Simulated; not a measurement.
# By hand: formation energy of CaCu5 (P6/mmm) from the elements

Consider the formation energy of CaCu5 (P6/mmm) from the elements. Reaction: Ca (fcc) + 5 Cu (fcc) → CaCu5 (P6/mmm). Negative: the products are lower in energy. The value is per atom of the solid.

CaCu5 (P6/mmm), 6 atoms in the cell; this is a cell whose start was taken from, or built on, an entry of a structure database, and that this text hasn't matched to a measured one; spin state with PBE: run without spin. Conventional cell: a = b = 5.113 Å, c = 4.061 Å, α = β = 90.00°, γ = 120.00°.

Method: PAW, neutral cells at 0 K with nuclei at rest, on structures from PBE. The program runs with its default PAW set. Other levels take these structures. The lattices are those relaxed with PBE, so at other levels the solids can be strained, which adds to the spread. A dispersion term (D3(BJ), or D4 for r2SCAN) was computed beside these levels and is taken off wherever the name lacks it.

Total energies of the cells in eV, at zero smearing width. They compare only within one column; the weights balance every element.

| cell | atoms | weight | PBE | RPBE |
|---|---|---|---|---|
| CaCu5 (P6/mmm) | 6 | +1 | -34943.51739 | -34973.78923 |
| Ca (fcc) | 1 | −1 | -1816.86108 | -1821.20931 |
| Cu (fcc) | 1 | −5 | -6625.17461 | -6630.36091 |

PBE: (-34943.51739) − (-1816.86108) − 5 × (-6625.17461) = -0.783 eV; dividing by 6 atoms gives -0.13 eV/atom.

RPBE: (-34973.78923) − (-1821.20931) − 5 × (-6630.36091) = -0.775 eV; dividing by 6 atoms gives -0.13 eV/atom.

What follows from the PBE value: A formula unit of CaCu5 has 6 atoms, so it forms with -0.1305 × 6 = -0.783 eV, or -75.5 kJ/mol at 96.485 kJ/mol per eV.
